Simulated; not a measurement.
Input and output of a self-consistent single point for SiRu (P2_13, 8 atoms in the cell) (unnamed code).

Computed with PBE (plane waves, PAW; the unnamed code).

```yaml
crystal:
  lattice:
    - [4.74862, 0.00000, 0.00000]
    - [0.00000, 4.74862, 0.00000]
    - [0.00000, 0.00000, 4.74862]
  atoms:
    - { symbol: Si, position: [0.16242, 0.33758, 0.66242] }
    - { symbol: Si, position: [0.33758, 0.66242, 0.16242] }
    - { symbol: Si, position: [0.66242, 0.16242, 0.33758] }
    - { symbol: Si, position: [0.83758, 0.83758, 0.83758] }
    - { symbol: Ru, position: [0.87059, 0.62941, 0.37059] }
    - { symbol: Ru, position: [0.62941, 0.37059, 0.87059] }
    - { symbol: Ru, position: [0.37059, 0.87059, 0.62941] }
    - { symbol: Ru, position: [0.12941, 0.12941, 0.12941] }
```

Reference input (self-consistent single point, DFT, PBE, plane waves, default PAW files): basis.ecutwfc = 420 eV; kpoints.mp_grid.grid = 7 7 7; hamiltonian.xc = pbe; hamiltonian.pseudopotentials = {kind: paw} (the program's default PAW files); scf.occupations.method = fermi_dirac; scf.occupations.width = 0.05 eV. This run's input differs from it in these lines:

Unnamed-code input:
```diff
@@ -16,3 +16,3 @@
 basis:
-  ecutwfc: 420.0
+  ecutwfc: 735.0
 kpoints:
```

The program printed (abridged):

```
SCF iter   1: F=—  HF=-26063.078161 eV  |F-HF|=—  |Δ(HF+E_count)|=         —  Δρ=1.00e-2  dr2=4.45e-2  ethr=1.77e-3  ⟨swp⟩=6.1  Hψ=4336  notcnv=0  defer=3
all-band conjugate gradients solve this SCF's bands
preconditioner: auto → Resta (q_TF=auto, 2.599 Å⁻¹)
SCF iter   2: F=—  HF=-26063.072188 eV  |F-HF|=—  |Δ(HF+E_count)|=   5.97e-3  Δρ=5.03e-3  dr2=1.14e-2  ethr=5.56e-5  ⟨swp⟩=1.4  Hψ=1629  notcnv=0  defer=19
SCF iter   3: F=—  HF=-26063.070705 eV  |F-HF|=—  |Δ(HF+E_count)|=   1.48e-3  Δρ=5.68e-4  dr2=1.91e-4  ethr=1.43e-5  ⟨swp⟩=2.9  Hψ=2149  notcnv=0  defer=19
SCF iter   4: F=—  HF=-26063.070703 eV  |F-HF|=—  |Δ(HF+E_count)|=   2.35e-6  Δρ=9.08e-5  dr2=8.58e-6  ethr=2.39e-7  ⟨swp⟩=2.5  Hψ=2099  notcnv=0  defer=19
SCF iter   5: F=—  HF=-26063.070612 eV  |F-HF|=—  |Δ(HF+E_count)|=   9.10e-5  Δρ=2.12e-5  dr2=3.01e-7  ethr=1.07e-8  ⟨swp⟩=2.2  Hψ=1682  notcnv=0  defer=19
SCF iter   6: F=-26063.070612 eV  HF=-26063.070612 eV  |F-HF|=1.05e-8  |Δ(HF+E_count)|=   7.90e-9  Δρ=4.98e-6  dr2=2.29e-8  ethr=1.25e-10  ⟨swp⟩=9.0  Hψ=5004  notcnv=0
SCF 1 converged in 6 iterations: F = -26063.070612 eV  dr2 = 2.29e-8
Free energy (F): -26063.070612 eV
Internal energy: -26063.060382 eV  (E = F + TS)
E sigma→0 (E₀):  -26063.065497 eV
Entropy (-TS):   -0.010230 eV (-1.279 meV/atom)
Fermi energy:    17.665690 eV
--- Forces (eV/Å), atoms counted from 1 ---
  atom   1  Si     0.01141167    -0.01141167     0.01141167
  atom   2  Si    -0.01141167     0.01141167     0.01141167
  atom   3  Si     0.01141167     0.01141167    -0.01141167
  atom   4  Si    -0.01141167    -0.01141167    -0.01141167
  atom   5  Ru     0.03944542    -0.03944542     0.03944542
  atom   6  Ru    -0.03944542     0.03944542     0.03944542
  atom   7  Ru     0.03944542     0.03944542    -0.03944542
  atom   8  Ru    -0.03944542    -0.03944542    -0.03944542
--- Stress (GPa, compression-positive) ---
       -1.990633       0.000000      -0.000000
        0.000000      -1.990633      -0.000000
       -0.000000      -0.000000      -1.990633
  P = ⅓ Tr σ = -1.9906 GPa (-19.906 kbar)
  The stress holds the Pulay correction. Without it, at fixed plane waves, as pw.x and ABINIT print it: P = -1.9936 GPa
```

The run converged in 6 iterations. Against the reference run the free energy goes down by 1.7 meV/atom, the pressure hardly changes (-1.97 to -1.99 GPa), the largest force moves little (0.067 to 0.068 eV/Å) and the gap on the mesh stays at 0.269 eV.

The starting cell comes from a database of computed structures (which also holds hypothetical and non-ambient phases and stackings), without a prior relaxation at this level. Its lattice was rescaled by a random factor within 2.5 % of one. Spin polarisation is off. The unnamed code's pressure includes its estimate of the finite-basis (Pulay) stress.
